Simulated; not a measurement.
**Converging the k-point mesh: the (001) slab of TiSe2 (cut from a parent of space group no. 164; 6 atoms in the cell)**

```yaml
crystal:
  lattice:
    - [3.52938, 0.00000, 0.00000]
    - [-1.76469, 3.05653, 0.00000]
    - [0.00000, 0.00000, 23.04791]
  atoms:
    - { symbol: Ti, position: [0.00000, 0.00000, 0.37001] }
    - { symbol: Se, position: [0.33333, 0.66667, 0.43630] }
    - { symbol: Se, position: [0.66667, 0.33333, 0.30372] }
    - { symbol: Ti, position: [0.00000, 0.00000, 0.62999] }
    - { symbol: Se, position: [0.33333, 0.66667, 0.69629] }
    - { symbol: Se, position: [0.66667, 0.33333, 0.56369] }
```

Method of the run: PBE (plane waves, PAW).

Base settings: basis.ecutwfc = 30.9 Ry; kpoints.mp_grid.grid = 10 10 1; hamiltonian.xc = pbe; hamiltonian.pseudopotentials = {kind: paw} (the program's default PAW files); scf.occupations.method = fermi_dirac; scf.occupations.width = 0.0073 Ry.

Only quantities that move along the ladder and can be compared are tabulated.

The count of work is k-points × plane waves × bands × iterations; it is no time. 

The starting cell has typed, rounded lattice constants, without a prior relaxation at this level. The slab is cut from that crystal, and its faces are unrelaxed. Its lattice was rescaled by up to half a per cent. Spin polarisation is off, so a magnetic state, if there is one, cannot be reached.

| kpoints.mp_grid.grid | free energy less the last step's (meV/atom) | largest difference of a force vector from the last step's (eV/Å) | count of work / last |
|---|---|---|---|
| 2 2 1 | 432.58 | 0.339 | 0.036 |
| 3 3 1 | 83.11 | 0.175 | 0.037 |
| 4 4 1 | 26.55 | 0.132 | 0.050 |
| 5 5 1 | 8.58 | 0.055 | 0.062 |
| 6 6 1 | 1.78 | 0.017 | 0.087 |
| 7 7 1 | -0.30 | 0.005 | 0.10 |
| 8 8 1 | -0.81 | 0.006 | 0.14 |
| 9 9 1 | -0.76 | 0.004 | 0.15 |
| 10 10 1 | -0.59 | 0.003 | 0.17 |
| 11 11 1 | -0.40 | 0.002 | 0.20 |
| 13 13 1 | -0.12 | 0.001 | 0.26 |
| 15 15 1 | 0.01 | 0.001 | 0.34 |
| 17 17 1 | 0.04 | 0.000 | 0.41 |
| 20 20 1 | 0.02 | 0.000 | 0.55 |
| 24 24 1 | 0.00 | 0.000 | 0.76 |
| 28 28 1 | 0.00 | 0.000 | 1.0 |

Coarsest kpoints.mp_grid.grid that holds the forces within 0.02 eV/Å of the last step, with all finer ones: 6 6 1, at 0.087 of the last step's count of work; the step before is off by 0.055 eV/Å.

Coarsest kpoints.mp_grid.grid that holds the free energy within 0.5 meV/atom of the last step, with all finer ones: 11 11 1, at 0.20 of the last step's count of work; the step before is off by 0.59 meV/atom.

Keys are those of the program.
